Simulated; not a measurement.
Consider PbF2 in the fluorite structure (space group Fm-3m, No. 225; a = 6.001 Å). Axes: x, y, z lie along the cube axes.

Method: Kohn–Sham DFT with the PBE functional, run with PAW and 420 eV plane waves, no SOC.

Strains are applied to the cell and any free atomic positions relax; under biaxial strain the out-of-plane vector relaxes too.

One change was made to it. Results:

```json
[
 {"quantity": "pressure (mean of the normal stresses, compression positive)", "base": "0.00 GPa", "after": "0.71 GPa"},
 {"quantity": "energy relative to the base (free energy F)", "base": "0 meV/atom", "after": "+1.2 meV/atom"}
]
```

**Question.** What was done to the base?
(A) biaxial strain +3.00 %, plane normal [001], relaxed out of plane
(B) biaxial strain +1.00 %, plane normal [001], relaxed out of plane
(C) biaxial strain +2.00 %, plane normal [001], relaxed out of plane
(D) biaxial strain −1.00 %, plane normal [001], relaxed out of plane
(E) biaxial strain −2.50 %, plane normal [001], relaxed out of plane

**Answer.** D, biaxial strain −1.00 %, plane normal [001], relaxed out of plane. For comparison, the pressure in the other runs: biaxial strain −2.50 %, plane normal [001], relaxed out of plane gives 1.79 GPa; biaxial strain +2.00 %, plane normal [001], relaxed out of plane gives -1.38 GPa; biaxial strain +1.00 %, plane normal [001], relaxed out of plane gives -0.69 GPa; biaxial strain +3.00 %, plane normal [001], relaxed out of plane gives -2.04 GPa.

No phonon test of stability was made.
